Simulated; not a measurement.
# Cost and accuracy: interaction energy of the frozen layers of BP-ML on BP-ML (BP-ML is planar boron phosphide; facing B atop P and P atop B, held by symmetry; BP-ML a predicted or substrate-bound sheet, here free), by plane-wave cutoff

Single points on one relaxed geometry. Cost is the processor time of all runs that the value needs, as a ratio to the cheapest row; the runs were made on one class of machine, shared with other work, so the ratios are rough and given to one figure. The usual setting is 420 eV.

Level: PBE+D3(BJ), plane waves and PAW. Spin–orbit coupling is left out.

```json
[
 {"setting": "260 eV", "relative cost": "1", "interaction energy of the frozen layers (meV/Å²)": "-14.24"},
 {"setting": "320 eV", "relative cost": "1", "interaction energy of the frozen layers (meV/Å²)": "-14.08"},
 {"setting": "370 eV", "relative cost": "2", "interaction energy of the frozen layers (meV/Å²)": "-14.05"},
 {"setting": "420 eV", "relative cost": "2", "interaction energy of the frozen layers (meV/Å²)": "-14.04"},
 {"setting": "520 eV", "relative cost": "3", "interaction energy of the frozen layers (meV/Å²)": "-14.04"},
 {"setting": "650 eV", "relative cost": "4", "interaction energy of the frozen layers (meV/Å²)": "-14.04"}
]
```

The reference row is 650 eV. Every row stays within 0.20 meV/Å² of the reference from 260 eV on (miss -0.20 meV/Å²), at a relative cost of 1 against 4.
